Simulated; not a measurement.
GaAs (I-4m2), r2SCAN with spin-orbit coupling, rigid bands: Condition of this run: biaxial stress in (001) of -1.2 GPa (compression positive) (the target of the relaxation). band gap 0.75 eV, N_c = 2.87e17 cm⁻³ and N_v = 3.99e18 cm⁻³ at 300 K, conductivity masses along y (a = (0.00, 2.86, 2.80) Å; b = (2.86, 0.00, 2.80) Å; c = (2.86, 2.86, 0.00) Å) of 0.0557 mₑ (electrons) and 0.395 mₑ (holes). Take k_BT = 0.02585 eV.

### Question
Find the intrinsic carrier density and the intrinsic Fermi level.

### Answer
n_i = √(N_c N_v) exp(−E_g/2k_BT) = 1.07e18 × exp(−14.51) = 5.4e11 cm⁻³. The level lies (k_BT/2) ln(N_v/N_c) = 34 meV from mid-gap (positive towards the conduction band). Each 0.1 eV added to the gap lowers n_i by a factor of 6.9.

### Question
What thermal injection velocity √(2k_BT/πm) limits a ballistic channel along the direction named?

### Answer
2.28e7 cm/s for electrons and 8.56e6 cm/s for holes, a ratio of √(m_h/m_e) = 2.66, for dilute carriers.

Rigid, parabolic bands with the computed gap; masses take one relaxation time for all states. Geometry: cell and atoms relaxed with PBEsol.
